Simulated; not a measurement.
Consider TiC in the rock salt structure (space group Fm-3m, No. 225; a = 4.333 Å; relaxed with 0.1 eV smearing). Axes: x, y, z lie along the cube axes.

Method: PBE, no spin-orbit coupling.

Base values:

```
Property    Value
--------  -------
Pressure  0.0 GPa
```

Modification: the cell is stretched by 1.00 % along z with no lateral relaxation; the atoms relax in the strained cell.

Q: Predict the new pressure and energy relative to the base.

A: The pressure (mean of the normal stresses, compression positive) goes from zero to -2.4 GPa; the energy grows by 1.6 meV/atom.

Whether these cells are dynamically stable was not tested. All final runs are without spin polarisation.
